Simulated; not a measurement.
Registries of Sb2Te3 on MgI2 (MgI2 octahedral (1T); layers strained to one cell); energies are over the lowest registry tried, which need not be among these:

A. parallel, shifted by (1/3,2/3); facing atoms over hollows or bridges
B. antiparallel, no shift; facing atoms over hollows or bridges
C. antiparallel, shifted by (2/3,1/3); facing Te atop I

All values below come from PBE+D3(BJ) (plane waves to 420 eV, PAW). No spin–orbit coupling; with elements this heavy it can move edges by tenths of an eV. A dipole correction is on.

Task: Order them by energy over the lowest registry, lowest first.

Result: B (0.0 meV/Å²), A (0.3 meV/Å²), C (5.8 meV/Å²)
